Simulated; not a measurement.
Results of r²SCAN+rVV10 (plane waves, PAW) for spinel CdAl2O4.

Numerical settings: plane-wave cutoff 560 eV, 8×8×8 k mesh, Fermi–Dirac smearing 0.01 eV, scalar-relativistic PAW data made under PBE.

Properties against volume:

| V (Å³/atom) | P (GPa) | direct gap at Γ (eV) |
|---|---|---|
| 10.006 | 8.86 | 3.624 |
| 10.214 | 4.20 | 3.514 |
| 10.423 | 0.00 | 3.405 |
| 10.631 | -3.78 | 3.298 |
| 10.840 | -7.20 | 3.193 |

A straight line through the gaps at Γ against ln V gives a volume deformation potential dE_g(Γ)/d ln V of -5.4 eV: the gap at Γ widens under compression.

Spin–orbit coupling is not included.
